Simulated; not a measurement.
# Input and output of a self-consistent single point for La₃Ga (Pm-3m, 4 atoms in the cell) (unnamed code)

Method of the run: PBEsol, PAW files made with PBE (plane waves; the unnamed code).

Input as run:

Unnamed-code input:
```yaml
crystal:
  lattice:
    - [4.93068000, 0.00000000, 0.00000000]
    - [0.00000000, 4.93068000, 0.00000000]
    - [0.00000000, 0.00000000, 4.93068000]
  atoms:
    - { symbol: La, position: [0.00000000, 0.50000000, 0.50000000] }
    - { symbol: La, position: [0.50000000, 0.00000000, 0.50000000] }
    - { symbol: La, position: [0.50000000, 0.50000000, 0.00000000] }
    - { symbol: Ga, position: [0.00000000, 0.00000000, 0.00000000] }
basis:
  ecutwfc: 30.9 Ry
kpoints:
  mp_grid: { grid: [5, 5, 5] }
hamiltonian:
  xc: pbesol
  pseudopotentials: { paw: { folder: ./paw }, kind: paw }
scf:
  occupations: { method: gaussian, width: 0.02 Ry }
output:
  forces: true
  eigenvalues: true
  stress: true
```

The program printed (abridged):

```
WARN dft: RAYON_NUM_THREADS=1 ignored (pool sized by the plan → 1); use --threads N
Pseudopotentials: kind: paw
Pseudopotential: La, paw, valence charge 11
Pseudopotential: Ga, paw, valence charge 13
Crystal: 4 atoms, lattice volume = 119.873 Å³
Basis set: ecut = 420.4159175005146 eV, 2325 PW (Γ), exchange–correlation on 72×72×72 points (8 copies of the dense FFT grid, shifted against one another)
Bands: 28, of which v1, the nominal top of the filled ones, is band 23 counted from 1 (22 counted from 0)
Symmetry: 48 space group operations
Space group: Pm-3m (ITA 221), of the structure as read, at distance tolerance 4.9e-5 Å
k-points: 10 of 125
PAW frozen core: La, regenerated for the run's functional, and the local potential with it
PAW frozen core: Ga, regenerated for the run's functional, and the local potential with it
Initial density: superposition of atomic densities (chi_scale 0.1, normalization cell, long waves kept (reshape's long-wave potential 0.00 eV rms))
Initial wavefunctions: pseudopotential atomic-orbital guess
Eigensolver: davidson
Functional: x = pbesol(κ = 0.804, μ = 0.12345679012345678), c = pbesol(β = 0.046)
SCF iter   1: F=—  HF=-22230.988201 eV  |F-HF|=—  |Δ(HF+E_count)|=         —  Δρ=4.93e-2  dr2=8.02e0  ethr=3.10e-3  ⟨swp⟩=4.9  Hψ=1179  notcnv=0
all-band conjugate gradients solve this SCF's bands
preconditioner: auto → Kerker (q_TF=auto, 2.326 Å⁻¹)
SCF iter   2: F=—  HF=-22229.364353 eV  |F-HF|=—  |Δ(HF+E_count)|=    1.62e0  Δρ=2.27e-2  dr2=1.79e0  ethr=3.10e-3  ⟨swp⟩=3.1  Hψ=543  notcnv=0
SCF iter   3: F=—  HF=-22228.927828 eV  |F-HF|=—  |Δ(HF+E_count)|=   4.37e-1  Δρ=1.21e-2  dr2=4.10e-1  ethr=3.10e-3  ⟨swp⟩=2.6  Hψ=530  notcnv=0
SCF iter   4: F=—  HF=-22228.805228 eV  |F-HF|=—  |Δ(HF+E_count)|=   1.23e-1  Δρ=3.13e-3  dr2=1.04e-2  ethr=8.92e-4  ⟨swp⟩=2.1  Hψ=489  notcnv=0
SCF iter   5: F=—  HF=-22228.811580 eV  |F-HF|=—  |Δ(HF+E_count)|=   6.35e-3  Δρ=1.36e-3  dr2=1.32e-3  ethr=2.27e-5  ⟨swp⟩=2.3  Hψ=566  notcnv=0
SCF iter   6: F=—  HF=-22228.811199 eV  |F-HF|=—  |Δ(HF+E_count)|=   3.82e-4  Δρ=1.94e-4  dr2=3.38e-5  ethr=2.86e-6  ⟨swp⟩=2.0  Hψ=377  notcnv=0
SCF iter   7: F=—  HF=-22228.811225 eV  |F-HF|=—  |Δ(HF+E_count)|=   2.69e-5  Δρ=5.91e-5  dr2=4.55e-6  ethr=7.34e-8  ⟨swp⟩=2.6  Hψ=546  notcnv=0
SCF iter   8: F=—  HF=-22228.811225 eV  |F-HF|=—  |Δ(HF+E_count)|=   2.62e-7  Δρ=2.03e-5  dr2=3.53e-7  ethr=9.90e-9  ⟨swp⟩=2.6  Hψ=451  notcnv=0
SCF iter   9: F=-22228.811225 eV  HF=-22228.811225 eV  |F-HF|=4.49e-9  |Δ(HF+E_count)|=   1.04e-7  Δρ=3.00e-6  dr2=1.02e-8  ethr=2.17e-10  ⟨swp⟩=9.3  Hψ=1535  notcnv=0
SCF 1 converged in 9 iterations: F = -22228.811225 eV  dr2 = 1.02e-8
SCF converged after 9 iterations
Free energy (F): -22228.811225 eV
Harris-Foulkes:  -22228.811225 eV  (|F-HF|=4.49e-9)
Internal energy: -22228.628700 eV  (E = F + TS)
E sigma→0 (E₀):  -22228.719963 eV
Entropy (-TS):   -0.182525 eV (-45.631 meV/atom)
Fermi energy:    11.539590 eV
--- Per-component energies (eV) ---
  E_band       = -117.444152
  E_kinetic    = 674.374360
  E_local      = -2351.854254  (includes V_loc(G=0)·N_el)
  E_nonlocal   = 171.366516
  E_hartree    = 1251.977156
  E_xc         = -489.976229
  E_vxc        = -492.308930  (∫ρ·V_xc dr)
  E_paw        = -17934.429817  (= ΣΔE_a)
  E_vpaw       = -622.977204  (= ΣTr[D̂ρ^β])
  E_aug_tail   = -0.000189  (compensation charges beyond the density's cutoff)
  E_ewald      = -3551.456331
  E_core_change = 1.370088  (= ΣΔE_core)
  E_smearing   = -0.182525  (= −TS)
  E_closure    = -0.000000  (closes the sum)
  Σ components = -22228.811225   (vs F -22228.811225, Δ=0.00e0)
--- Forces (eV/Å), atoms counted from 1 ---
  atom   1  La     0.00000000     0.00000000     0.00000000
   [... zero for the other atoms too ...]
  max |Σ_I F_I| component: 2.08e-29 eV/Å
--- Stress (GPa, compression-positive) ---
       -2.272573      -0.000000      -0.000000
       -0.000000      -2.272573       0.000000
        0.000000       0.000000      -2.272573
  P = ⅓ Tr σ = -2.2726 GPa (-22.726 kbar)
  The stress holds the Pulay correction. Without it, at fixed plane waves, as pw.x and ABINIT print it: P = -2.2831 GPa
--- Band table (eV; the first three rows and the last of 10) ---
  k-point 0: bands = ["-21.2256", "-20.7905", "-20.7905", "-5.5775", "-5.5775", "-5.5775", "-4.4976", "-4.4976", "-4.4976", "-3.9571", "-3.9571", "-3.9571", "-2.4702", "-2.4702", "-2.4702", "-2.4653", "-2.4653", "5.3404", "8.7439", "10.5272", [...]
  k-point 1: bands = ["-21.1903", "-20.8281", "-20.7897", "-5.4999", "-5.4999", "-5.4577", "-4.5418", "-4.5418", "-4.5245", "-4.1575", "-4.0219", "-4.0219", "-2.4701", "-2.4637", "-2.4635", "-2.4635", "-2.4596", "5.6280", "9.1630", "10.1645", [...]
  k-point 2: bands = ["-21.1073", "-20.9148", "-20.7886", "-5.3343", "-5.3343", "-5.1192", "-4.6656", "-4.6656", "-4.6210", "-4.5673", "-4.1137", "-4.1137", "-2.4700", "-2.4612", "-2.4527", "-2.4527", "-2.4507", "6.2227", "9.2225", "10.0906", [...]
  k-point 9: bands = ["-20.9618", "-20.9195", "-20.9195", "-6.0632", "-5.3840", "-5.3657", "-5.3657", "-4.1498", "-4.1498", "-3.9967", "-3.9786", "-3.9786", "-2.4667", "-2.4658", "-2.4658", "-2.4573", "-2.4573", "5.8642", "10.1480", "10.6995", [...]
```

The run converged in 9 iterations.

The starting cell comes from a database of computed structures (which also holds hypothetical and non-ambient phases and stackings), without a prior relaxation at this level. The unnamed code's pressure includes its estimate of the finite-basis (Pulay) stress.
